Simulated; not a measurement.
Terminations of the (111) surface of fcc Ag, measured from the surface 'clean 1x1'. Atoms come from or go to: Ag: fcc Ag, I: ½ I2(g), Mg: hcp Mg, Mo: bcc Mo, Nb: bcc Nb, Pb: fcc Pb, Pd: fcc Pd, Pt: fcc Pt, Sc: hcp Sc, Ta: bcc Ta. ΔE is the energy of forming the row's surface from that one (negative: more stable at these reservoirs); the vacuum level's shift is aligned on the shared bottom. No zero-point or thermal terms. These are constructed structures in small cells; real faces may alloy, dewet or reconstruct in larger ones, and not all known structures of the face are among them. Slabs of about 12 Å, Fermi-Dirac smearing of 0.1 eV. Bottom of the slabs: a bare face, its two planes held. Relaxed from the named starts with such symmetry as they have, on meshes of like density; energies extrapolated to zero smearing; spin only where a row says so; no spin-orbit coupling, no U. Brackets mark spin-polarised runs, whose order is one that fits the cell. A dash marks a value that is undefined for that row (no clear gap, or no work function of a gapped slab) or was not read reliably on its mesh.

Method: PBE (plane waves to 420 eV, PAW).

```json
[
 {"surface": "a layer of Ta in place of the third plane", "atoms added per 1x1": "-1 Ag, +1 Ta", "ΔE per 1x1 (eV)": "0.60", "shift of the vacuum level (eV)": "-0.19", "work function (eV)": "4.21"},
 {"surface": "a pseudomorphic layer of Mo in the other hollow", "atoms added per 1x1": "+1 Mo", "ΔE per 1x1 (eV)": "1.92", "shift of the vacuum level (eV)": "0.77", "work function (eV)": "5.22"},
 {"surface": "p(2x2), one Ag adatom", "atoms added per 1x1": "+0.25 Ag", "ΔE per 1x1 (eV)": "0.14", "shift of the vacuum level (eV)": "-0.56", "work function (eV)": "3.86"},
 {"surface": "(√3x√3)R30° surface alloy, Pd on one Ag site of the top plane", "atoms added per 1x1": "-0.333 Ag, +0.333 Pd", "ΔE per 1x1 (eV)": "-0.02", "shift of the vacuum level (eV)": "0.15", "work function (eV)": "4.59"},
 {"surface": "a pseudomorphic layer of Mg in the other hollow", "atoms added per 1x1": "+1 Mg", "ΔE per 1x1 (eV)": "…", "shift of the vacuum level (eV)": "-0.44", "work function (eV)": "3.96"},
 {"surface": "a pseudomorphic layer of Nb in the host's stacking", "atoms added per 1x1": "+1 Nb", "ΔE per 1x1 (eV)": "1.20", "shift of the vacuum level (eV)": "0.56", "work function (eV)": "4.99"},
 {"surface": "a pseudomorphic layer of Pt in the other hollow", "atoms added per 1x1": "+1 Pt", "ΔE per 1x1 (eV)": "…", "shift of the vacuum level (eV)": "1.32", "work function (eV)": "5.73"},
 {"surface": "a layer of Sc in place of the third plane", "atoms added per 1x1": "-1 Ag, +1 Sc", "ΔE per 1x1 (eV)": "…", "shift of the vacuum level (eV)": "-0.05", "work function (eV)": "4.38"},
 {"surface": "a layer of Pt in place of the third plane", "atoms added per 1x1": "-1 Ag, +1 Pt", "ΔE per 1x1 (eV)": "-0.04", "shift of the vacuum level (eV)": "0.00", "work function (eV)": "4.42"},
 {"surface": "p(2x2) layer of I, one a cell, on the site that continues the host's stacking", "atoms added per 1x1": "+0.25 I", "ΔE per 1x1 (eV)": "-0.35", "shift of the vacuum level (eV)": "0.50", "work function (eV)": "4.94"},
 {"surface": "a layer of Ta in place of the second plane", "atoms added per 1x1": "-1 Ag, +1 Ta", "ΔE per 1x1 (eV)": "…", "shift of the vacuum level (eV)": "-0.41", "work function (eV)": "4.01"},
 {"surface": "(√3x√3)R30° layer of Pb, one a cell, on the site that continues the host's stacking", "atoms added per 1x1": "+0.333 Pb", "ΔE per 1x1 (eV)": "0.06", "shift of the vacuum level (eV)": "-0.63", "work function (eV)": "3.79"}
]
```

Task: Some entries are withheld; supply them.

Result: 
- a pseudomorphic layer of Mg in the other hollow, ΔE per 1x1 (eV): -0.10
- a pseudomorphic layer of Pt in the other hollow, ΔE per 1x1 (eV): 0.31
- a layer of Sc in place of the third plane, ΔE per 1x1 (eV): 0.01
- a layer of Ta in place of the second plane, ΔE per 1x1 (eV): 0.75
